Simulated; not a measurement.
TeO2 (Pbca, No. 61): smallest direct gap on the k points sampled by level of theory

No measured value is used here.

```json
[
 {"level (code)": "LDA", "value (eV)": "2.04", "cell (Å³/atom)": "14.31"},
 {"level (code)": "PBE", "value (eV)": "2.31", "cell (Å³/atom)": "16.75"},
 {"level (code)": "PBEsol", "value (eV)": "2.07", "cell (Å³/atom)": "15.17"},
 {"level (code)": "r²SCAN", "value (eV)": "2.70", "cell (Å³/atom)": "15.93"},
 {"level (code)": "HSE06", "value (eV)": "[?]", "cell (Å³/atom)": "16.60"}
]
```

Task: Some entries are withheld; supply them.

Result: 
- HSE06, value (eV): 3.60

Computed values are for a static lattice. Levels without +SOC have no spin–orbit coupling; where heavier elements are present it shifts gaps, mostly down, and can invert bands.  Each level is taken at its own relaxed cell. Cutoffs and k meshes differ between the levels. The program's density-functional and Hartree–Fock values are scalar-relativistic unless marked +SOC, with PAW data made under PBE.
